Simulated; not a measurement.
## BaAl₄ (I4/mmm, No. 139)

The numbers are results of revPBE (plane waves, PAW), not measurements.

Settings: plane-wave cutoff 520 eV, scalar-relativistic PAW data made under PBE.

Cell: relaxed at this level.

```json
{
 "equilibrium_volume_per_atom": "24.13 Å³/atom",
 "lattice_constant_a": "4.601 Å",
 "c axis length": "11.398 Å"
}
```

Note: the volume lies 6 % above that of the published cell; the bulk modulus comes from volumes at which shape and atoms were relaxed.

Spin–orbit coupling is not included.

The program is a first-principles code.
